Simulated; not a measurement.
Thickness series in BeSe

The parent structure is BeSe in the zinc blende structure (space group F-43m, No. 216; a = 5.178 Å). Axes: x, y, z lie along the cube axes.

Free-standing slabs (2 atom(s) a layer) normal to [110] with 15 Å of vacuum; in-plane cell held at bulk.

Calculations: PBE (PAW; 420 eV plane waves; spin-orbit coupling left out).

Notes on the quantities. excess energy per area of both faces: slab less bulk energy over the cell's area: twice a surface energy.

| change | smallest direct gap | excess energy per area of both faces | band gap |
|---|---|---|---|
| base | 4.22 eV | – | 2.67 eV |
| 1 layer | – | – | 2.58 eV |
| 2 layers | 4.07 eV | 0.71 J/m² | 3.48 eV |
| 3 layers | 2.24 eV | 1.05 J/m² | 1.83 eV |
| 4 layers | 3.20 eV | 0.98 J/m² | 2.60 eV |
| 5 layers | 2.93 eV | 0.99 J/m² | 2.22 eV |
| 6 layers | 2.99 eV | 0.98 J/m² | 2.41 eV |
| 7 layers | 2.94 eV | 0.99 J/m² | 2.23 eV |

Slab and bulk use different k-meshes, which limits the precision of the excess energy. Stability against distortions was not tested.
